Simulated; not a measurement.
Li_Ga in beta Ga2O3: one set of geometries, relaxed with PBE, evaluated (PAW, plane waves to 420 eV, 500 eV under r2SCAN) with PBE, r2SCAN.

Cell and caveats: 120-site cell; 2×2×2 shifted k-points; start: the Ga(2) site; charged states image-corrected; energies good to tenths of an eV; flagged in the runs: a host whose relaxation on this sampling wasn't shown to rest, a strain field that reaches the edge of the cell.

```tsv
quantity	PBE	r2SCAN
host gap (eV)	2.01	[?]
ε(+1/0) above the VBM (eV)	not bound	not settled
ε(0/−1) above the VBM (eV)	not bound	not settled
ε(−1/−2) above the VBM (eV)	0.68	[?]
largest moment on one atom at charge −1 (μB)	0.20	[?]
```

Q: Given the lower rungs, what does r2SCAN give?

A: 
- host gap (eV), r2SCAN: 2.65
- ε(−1/−2) above the VBM (eV), r2SCAN: 0.76
- largest moment on one atom at charge −1 (μB), r2SCAN: 0.24

"Not bound" means that the carrier spreads over host band states in this cell; a shallow level, bound over tens of ångströms, can't be resolved here. Nor does it show that the level is shallow: semilocal functionals such as PBE tend to spread out holes that in this oxide localise on oxygen as small polarons.

The program is a code for electronic structure.
